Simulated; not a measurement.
One thermal frame of WSi2 (C11b type), cell Si36W18, with the crystal as the starting point [in the run: it stayed crystalline; mean temperature 311 K (target 300 K); density 9.64 g/cm³, volume +2 % from the start crystal's], 300 K, computed (plane waves, PAW) at several levels on the same positions and k-sampling (2x2x2 mesh shifted by half a step); no spin polarisation or spin-orbit coupling.

The frame comes from MD with PBE. The base level is PBE (cutoff 420 eV), whose static pressure on this k-sampling is -0.4 GPa. On the run's last frame a denser k-mesh moved the forces by 0.047 eV/Å rms, the static pressure by 0.10 GPa and the free energy by 3 meV/atom, which is about how far such values are converged. That check is the base level's. Differences between levels on one k-sampling err less than the absolute values. Cutoffs of the other levels: 500 eV for r2SCAN, the files' default (420 eV for most) otherwise. Volume per atom 13.78 Å³.

| level | static pressure less the base's (GPa) | rms force change from the base (eV/Å) | cost |
|---|---|---|---|
| PBE | 0 | 0 | (base) |
| r2SCAN | -4.4 | 0.05 | (not compared) |

The program is a quantum-chemistry and plane-wave code.
